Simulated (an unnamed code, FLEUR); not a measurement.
An unnamed-code input for a self-consistent single point of NbAu₂ (P1, 3 atoms in the cell) (DFT, PBEsol, plane waves, PAW files made with PBE):

Unnamed-code input:
```yaml
# NbAu2
crystal:
  lattice:
    - [4.676470, 0.000000, 0.000000]
    - [-2.338235, 4.049942, 0.000000]
    - [0.000000, 0.000000, 2.743100]
  atoms:
    - { symbol: Nb, position: [0.009288, 0.016567, -0.008868] }
    - { symbol: Au, position: [0.663794, 0.321026, 0.492304] }
    - { symbol: Au, position: [0.326918, 0.662407, 0.516564] }
kpoints:
  mp_grid: { grid: [5, 5, 7] }
hamiltonian:
  xc: pbesol
  pseudopotentials: { paw: { folder: ./paw }, kind: paw }
scf:
  occupations: { method: fermi_dirac, width: 0.136 }
output:
  forces: true
  eigenvalues: true
  stress: true
```

**Question.** Write the same calculation as an input for FLEUR.

**Answer.** One input that does it, but for the stress, which this FLEUR run does not give (others would too). The smearing width and the forces (`l_f="T"`) are set in the XML file, not in the generator's input:

Input of the input generator:

```
NbAu2 crystal
&input film=f /
8.8372477264 -0.0000000456 0.0000000000
-4.4186238237 7.6532810534 0.0000000000
0.0000000000 0.0000000000 5.1837077325
1.0
1.0 1.0 1.0

3
41 0.0092880000 0.0165670000 -0.0088680000
79 0.6637940000 0.3210260000 0.4923040000
79 0.3269180000 0.6624070000 0.5165640000

&comp jspins=1 /
&exco xctyp='PBEs' /
&kpt div1=5 div2=5 div3=7 /
&end /
```

```xml
<?xml version="1.0" encoding="UTF-8" standalone="no"?>
<fleurInput fleurInputVersion="0.39">
   <comment>
      NbAu2 crystal                                                                                       
   </comment>
   <calculationSetup>
      <cutoffs Kmax="4.3" Gmax="15.0" GmaxXC="15.0" numbands="0"/>
      <scfLoop itmax="100" minDistance="0.00001" maxIterBroyd="15" imix="Anderson" alpha="0.05" precondParam="0.0" spinf="2.0"/>
      <coreElectrons ctail="T" frcor="F" kcrel="0" coretail_lmax="0"/>
      <xcFunctional name="PBEs" relativisticCorrections="F"/>
      <magnetism jspins="1"/>
      <soc l_soc="F" theta="0.0" phi="0.0" spav="F"/>
      <expertModes spex="0" secvar="F"/>
      <geometryOptimization l_f="T" forcealpha="1.0" forcemix="BFGS" epsdisp="0.00001" epsforce="0.00001"/>
      <ldaU l_linMix="F" mixParam="0.05" spinf="1.0"/>
   </calculationSetup>
   <cell>
      <bzIntegration valenceElectrons="47.0" mode="hist" fermiSmearingEnergy="0.00499791">
         <kPointListSelection listName="default-1"/>
         <!-- k-points included here -->
         <xi:include xmlns:xi="http://www.w3.org/2001/XInclude" href="kpts.xml"> </xi:include>
      </bzIntegration>
      <!-- symmetry operations included here -->
      <xi:include xmlns:xi="http://www.w3.org/2001/XInclude" href="sym.xml"> </xi:include>
      <bulkLattice scale="1.0">
         <bravaisMatrix>
            <row-1>    8.8372477263999993    -0.0000000456000000     0.0000000000000000</row-1>
            <row-2>   -4.4186238237000000     7.6532810533999998     0.0000000000000000</row-2>
            <row-3>    0.0000000000000000     0.0000000000000000     5.1837077325000003</row-3>
         </bravaisMatrix>
      </bulkLattice>
   </cell>
   <atomSpecies>
      <species name="Niobium (Nb)" element="Nb" atomicNumber="41">
         <mtSphere radius="2.42" gridPoints="837" logIncrement="0.015"/>
         <atomicCutoffs lmax="10" lnonsphr="8"/>
         <electronConfig flipSpins="F">
            <coreConfig>(1s1/2) (2s1/2) (2p1/2) (2p3/2) (3s1/2) (3p1/2) (3p3/2) (3d3/2) (3d5/2)</coreConfig>
            <valenceConfig>(4s1/2) (4p1/2) (4p3/2) (5s1/2) (4d3/2) (4d5/2)</valenceConfig>
            <stateOccupation state="(5s1/2)" spinUp="0.5" spinDown="0.5"/>
            <stateOccupation state="(4d3/2)" spinUp="0.8" spinDown="0.8"/>
            <stateOccupation state="(4d5/2)" spinUp="1.2" spinDown="1.2"/>
         </electronConfig>
         <energyParameters s="5" p="5" d="4" f="4"/>
         <lo type="SCLO" l="0" n="4" eDeriv="0"/>
         <lo type="SCLO" l="1" n="4" eDeriv="0"/>
      </species>
      <species name="Gold (Au)" element="Au" atomicNumber="79">
         <mtSphere radius="2.36" gridPoints="813" logIncrement="0.016"/>
         <atomicCutoffs lmax="10" lnonsphr="8"/>
         <electronConfig flipSpins="F">
            <coreConfig>(1s1/2) (2s1/2) (2p1/2) (2p3/2) (3s1/2) (3p1/2) (3p3/2) (4s1/2) (3d3/2) (3d5/2) (4p1/2) (4p3/2) (5s1/2) (4d3/2) (4d5/2) (4f5/2) (4f7/2)</coreConfig>
            <valenceConfig>(5p1/2) (5p3/2) (6s1/2) (5d3/2) (5d5/2)</valenceConfig>
            <stateOccupation state="(6s1/2)" spinUp="0.5" spinDown="0.5"/>
         </electronConfig>
         <energyParameters s="6" p="6" d="5" f="5"/>
         <lo type="SCLO" l="1" n="5" eDeriv="0"/>
         <lo type="HELO" l="2" n="6" eDeriv="0"/>
      </species>
   </atomSpecies>
   <atomGroups>
      <atomGroup species="Niobium (Nb)">
         <relPos label="                   1">.0092880000 .0165670000 -.0088680000</relPos>
         <force calculate="T" relaxXYZ="TTT"/>
      </atomGroup>
      <atomGroup species="Gold (Au)">
         <relPos label="                   2">-.3362060000 .3210260000 .4923040000</relPos>
         <force calculate="T" relaxXYZ="TTT"/>
      </atomGroup>
      <atomGroup species="Gold (Au)">
         <relPos label="                   3">.3269180000 -.3375930000 -.4834360000</relPos>
         <force calculate="T" relaxXYZ="TTT"/>
      </atomGroup>
   </atomGroups>
   <output dos="F" band="F" slice="F">
      <checks vchk="F" cdinf="F"/>
      <bandDOS minEnergy="-.5*Htr" maxEnergy="0.5*Htr" sigma="0.015" storeEVData="T"/>
      <vacuumDOS vacdos="F" integ="F" star="F" nstars="0" locx1="0.0" locy1="0.0" locx2="0.0" locy2="0.0" nstm="0" tworkf="0.0"/>
      <unfoldingBand unfoldBand="F" supercellX="1" supercellY="1" supercellZ="1"/>
      <plotting iplot="0" polar="F">
         <plot TwoD="T" vec1="  1.0  0.0  0.0" vec2="  0.0  1.0  0.0" vec3="  0.0  0.0  1.0" zero="  0.0  0.0  0.0" file="plot"/>
      </plotting>
      <chargeDensitySlicing numkpt="0" minEigenval="0.0" maxEigenval="0.0" nnne="0" pallst="F"/>
      <specialOutput eonly="F"/>
      <magneticCircularDichroism mcd="F" energyLo="-10.0" energyUp="0.0"/>
   </output>
  <!-- We include the file relax.xml here to enable relaxations (see documentation) -->
  <xi:include xmlns:xi="http://www.w3.org/2001/XInclude" href="relax.xml"> <xi:fallback/> </xi:include>
</fleurInput>
```

Basis settings and potentials, where a program has them, do not carry over. This input uses DFT, PBEsol, all-electron FLAPW (FLEUR), scalar-relativistic valence.

The starting cell comes from a database of computed structures (which also holds hypothetical and non-ambient phases and stackings), without a prior relaxation at this level. Its atoms were displaced at random from the sites of space group no. 191.
